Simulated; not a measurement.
Starting geometry of a relaxation of a model of amorphous Ti20O38, as a machine-learned potential (CHGNet) left it. It is a model cell: composition and starting density were chosen by hand, and all elements were melted together. Formal charges leave 4 electrons over.

```xyz
58
Lattice="8.7507 0.0000 0.0000 0.0000 8.7507 0.0000 0.0000 0.0000 8.7507" Properties=species:S:1:pos:R:3 pbc="T T T"
Ti     8.3565     3.1766     8.6143
Ti     6.2894     0.9625     2.8541
Ti     1.5659     7.1065     1.1367
Ti     0.7821     5.8700     6.4556
Ti     5.3808     6.7304     2.6065
Ti     2.3981     1.5504     8.2018
Ti     6.3317     6.1591     7.7897
Ti     4.7799     3.5030     7.1774
Ti     6.0675     4.2068     1.4797
Ti     6.0925     8.6154     5.8338
Ti     8.4962     8.0352     3.8362
Ti     3.7279     6.5013     6.0887
Ti     3.2864     4.3941     3.9711
Ti     3.2138     8.2044     3.6866
Ti     8.5378     4.8622     3.3086
Ti     4.2043     1.8051     5.0302
Ti     2.5795     4.1827     1.1032
Ti     5.5278     0.8821     0.0708
Ti     8.4534     8.7283     7.6047
Ti     1.2726     2.9272     5.6683
O      6.0881     1.4787     4.6676
O      6.3822     7.8455     3.8465
O      1.5098     8.5246     4.0690
O      6.5725     5.2091     3.0931
O      3.9359     6.3468     4.1427
O      0.3744     4.0226     7.0831
O      8.0408     4.0674     1.4777
O      4.0741     8.5615     5.5148
O      3.7651     3.1014     0.0554
O      5.4877     1.6969     7.0011
O      2.5524     2.6475     4.2072
O      4.7235     3.7257     5.2111
O      1.1746     8.6157     0.1283
O      4.1121     0.9702     3.2163
O      6.4380     8.2385     7.7988
O      8.0188     8.5597     5.7387
O      1.3663     2.7157     0.6264
O      8.0970     0.7847     2.8488
O      3.7693     0.4267     8.6256
O      1.7251     4.7136     2.7501
O      5.7766     6.0422     0.8343
O      0.9187     1.4126     6.8797
O      8.2651     6.6128     7.7025
O      0.1471     6.8477     2.3063
O      6.5186     4.1025     8.1337
O      5.8948     2.2715     1.4965
O      2.2835     4.8690     5.5913
O      7.6694     1.4801     8.5263
O      3.1883     7.3131     1.9790
O      4.3572     5.3722     7.4585
O      8.7129     3.4419     4.4178
O      2.0928     7.1637     6.6574
O      5.7689     6.6930     6.0580
O      1.8675     5.5702     0.1469
O      5.7766     8.4214     1.5537
O      4.2027     4.4569     2.2506
O      3.0736     2.3891     6.5945
O      8.7042     6.1226     4.8007
```

These are PBE, scalar-relativistic without spin-orbit coupling (plane waves to 420 eV, PAW) values and carry that method's errors. Sampling: one k-point at (1/4, 1/4, 1/4); Fermi-Dirac width 0.02 eV; no spin polarisation. One k-point is coarse where levels lie close to the Fermi energy, as here: forces can move by some tenths of an eV/Å on a denser mesh. The cell may change its volume, not its shape.

Cut-offs for bonds: Ti-Ti 3.12 Å, Ti-O 2.58 Å, O-O 1.58 Å. Two cations that share two anions don't count as bonded, nor two that share one unless they lie closer than Ti-Ti 3.04 Å.

### Question
What does the relaxation do?

### Answer
The energy falls by 8 meV/atom in 13 steps, and the largest force component goes from 0.86 to 0.019 eV/Å. The run converged. The volume changes by +1.7 %, to 681.5 Å³ (the energy change holds a step of up to some meV/atom where a fresh plane-wave basis is taken at the new cell). Stress components of up to 1.8 GPa stay. Mean coordination at one set of cut-offs (metal atoms count anions alone where O, N, F or Cl are present): Ti 5.80 to 5.85, O 3.05 to 3.08. A later run seeded with moments kept them.

### Question
Which 12 atoms move most, and how (Å, apart from the cell's own change and a common shift)?

### Answer

```json
[
 {"atom": "Ti5", "dx": "0.00", "dy": "-0.17", "dz": "-0.03"},
 {"atom": "O49", "dx": "-0.08", "dy": "0.11", "dz": "0.04"},
 {"atom": "Ti2", "dx": "-0.11", "dy": "-0.04", "dz": "0.04"},
 {"atom": "O54", "dx": "0.09", "dy": "0.01", "dz": "0.08"},
 {"atom": "Ti13", "dx": "0.09", "dy": "-0.07", "dz": "0.01"},
 {"atom": "O43", "dx": "-0.01", "dy": "-0.04", "dz": "-0.09"},
 {"atom": "O52", "dx": "0.02", "dy": "-0.09", "dz": "-0.05"},
 {"atom": "O38", "dx": "-0.08", "dy": "-0.01", "dz": "0.06"},
 {"atom": "Ti14", "dx": "-0.04", "dy": "0.04", "dz": "0.06"},
 {"atom": "Ti4", "dx": "0.00", "dy": "-0.03", "dz": "-0.08"},
 {"atom": "O47", "dx": "-0.01", "dy": "-0.08", "dz": "-0.02"},
 {"atom": "Ti9", "dx": "0.06", "dy": "0.04", "dz": "-0.04"}
]
```
